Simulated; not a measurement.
A periodic cell of CsCl (B2 (CsCl type)) whose third vector is tilted, so that it holds one planar fault; atoms relaxed along the normal.

```
CELL_PARAMETERS angstrom
      7.28512     0.00000     0.00000
      0.00000     5.94828     0.00000
      3.23783     0.00000    20.60544
ATOMIC_POSITIONS crystal
  Cs 0.16406 0.50000 0.38086
  Cl 0.40137 0.50000 0.22191
  Cs 0.90130 0.50000 0.22207
  Cl 0.13553 0.50000 0.07007
  Cs 0.53405 0.00000 0.29840
  Cl 0.77327 0.00000 0.13514
  Cs 0.27336 0.00000 0.13493
  Cl 0.08670 0.00000 0.92993
  Cs 0.58717 0.00000 0.92887
  Cl 0.03439 0.00000 0.29763
  Cs 0.63505 0.50000 0.07113
  Cl 0.66385 0.50000 0.38133
  Cs 0.94886 0.50000 0.86507
  Cl 0.18784 0.50000 0.70237
  Cs 0.68818 0.50000 0.70160
  Cl 0.92629 0.50000 0.54084
  Cs 0.32092 0.00000 0.77793
  Cl 0.55837 0.00000 0.61867
  Cs 0.05816 0.00000 0.61914
  Cl 0.29593 0.00000 0.45916
  Cs 0.79593 0.00000 0.45917
  Cl 0.82085 0.00000 0.77809
  Cs 0.42630 0.50000 0.54083
  Cl 0.44895 0.50000 0.86486
```

k-points: Γ-centred 4×5×2 mesh; occupations: Fermi-Dirac, 0.050 eV; spin polarisation not allowed. Scalar-relativistic, no spin-orbit coupling.

Task: By how much is the crystal slipped, and what fault energy does PBE run with an electronic-structure code give against the unslipped cell?

Result: On the {112} plane the upper crystal moved by 8/18 of <111>, a shift of (3.24, 0.00) Å; the fault energy is 553 mJ/m² at the held height of the stack.
